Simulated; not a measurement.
A 95-atom cell of C on the Zr site + O vacancy in tetragonal ZrO2, charge +1, off equilibrium (a step of a relaxation). Computed with PBE, PAW (plane waves to 420 eV). 2×2×2 shifted k-points, spin-polarised from a moment of 1 μB. The relaxation began from the geometry relaxed at the charge before, with small random moves.

```
95
Lattice="7.242 7.242 0.000 -7.242 7.242 0.000 0.000 0.000 10.566" Properties=species:S:1:pos:R:3 pbc="T T T"
C      0.643    -0.511     0.310
Zr    -1.883     1.584     2.623
Zr     2.023     1.689     2.720
Zr    -0.148     3.718    -0.325
O      0.061     1.400     3.238
O     -1.489     3.288     1.408
O     -1.678     3.522     4.098
O      1.594     3.309     1.393
O      1.797     3.497     4.114
O     -0.003     5.371     0.992
O      0.060     5.383     3.636
Zr     0.052     0.052     5.190
Zr    -1.972     1.860     7.950
Zr     1.667     1.927     7.762
Zr     0.063     3.849     5.276
O      0.195     1.924     6.022
O     -0.134     2.078     8.829
O     -1.761     3.690     6.791
O     -2.049     3.796     9.413
O      1.810     3.789     6.763
O      1.744     3.663     9.332
O      0.009     5.601     6.315
O     -0.073     5.381     8.926
Zr    -3.760     3.470     0.051
Zr    -5.200     5.391     2.761
Zr    -1.659     5.147     2.488
Zr    -3.459     7.188     0.146
O     -3.404     5.245     1.053
O     -3.361     5.453     3.692
O     -5.062     7.163     1.703
O     -5.257     7.231     4.352
O     -1.817     7.162     1.646
O     -1.647     7.444     4.276
O     -3.452     9.107     1.193
O     -3.454     9.137     3.800
Zr    -3.420     3.700     5.263
Zr    -5.664     5.458     8.009
Zr    -2.009     5.522     7.923
Zr    -3.411     7.326     5.289
O     -3.543     5.500     6.325
O     -3.794     5.795     8.968
O     -5.713     7.256     7.078
O     -5.970     6.937     9.812
O     -1.853     7.353     6.939
O     -1.747     7.252     9.593
O     -3.775     9.052     6.381
O     -3.903     8.812     9.078
Zr     3.393     3.496    -0.082
Zr     1.783     5.160     2.517
Zr     5.342     5.402     2.796
Zr     3.771     7.047    -0.002
O      3.555     5.179     1.097
O      3.476     5.422     3.733
O      1.763     7.098     1.731
O      1.779     7.487     4.355
O      5.214     7.102     1.581
O      5.389     7.197     4.196
O      3.541     8.957     1.077
O      3.639     9.086     3.718
Zr     3.621     3.692     5.368
Zr     1.829     5.536     7.947
Zr     5.364     5.656     7.814
Zr     3.603     7.383     5.291
O      3.577     5.621     6.371
O      3.639     5.303     9.032
O      1.754     7.399     6.987
O      1.839     7.093     9.610
O      5.496     7.441     6.720
O      5.258     7.263     9.268
O      3.594     9.171     6.361
O      3.502     9.136     9.005
Zr     0.085     7.207     0.036
Zr    -1.717     9.019     2.631
Zr     1.822     8.946     2.635
Zr    -0.135    10.762    -0.027
O      0.078     8.969     1.091
O      0.067     9.303     3.716
O     -1.398    10.955     1.741
O     -1.796    11.115     4.405
O      1.835    10.876     1.651
O      1.974    11.052     4.312
O      0.190    12.898     0.773
O      0.107    12.762     3.567
Zr     0.048     7.450     5.407
Zr    -1.968     9.141     8.036
Zr     1.738     9.235     7.930
Zr     0.129    10.966     5.207
O     -0.092     9.250     6.399
O      0.007     9.106     9.037
O     -2.197    10.904     7.076
O     -1.977    10.436     9.763
O      1.771    10.985     6.893
O      1.774    10.960     9.566
O     -0.144    12.716     6.256
O     -0.265    12.218     8.816
```

Problem. Which atoms (counted from 1) feel the largest forces, and how much energy is released by the end of this relaxation?

Solution. 
| atom | Fx | Fy | Fz | size (eV/Å) |
|---|---|---|---|---|
| C1 | -0.66 | 0.03 | -0.48 | 0.81 |
| Zr25 | -0.43 | -0.56 | 0.10 | 0.71 |
| Zr3 | -0.01 | 0.48 | 0.34 | 0.59 |
| Zr75 | 0.40 | 0.31 | -0.03 | 0.51 |
| Zr51 | -0.45 | -0.01 | -0.16 | 0.48 |
| O43 | 0.33 | 0.12 | 0.19 | 0.40 |
Relaxation lowers the energy by 0.20 eV.
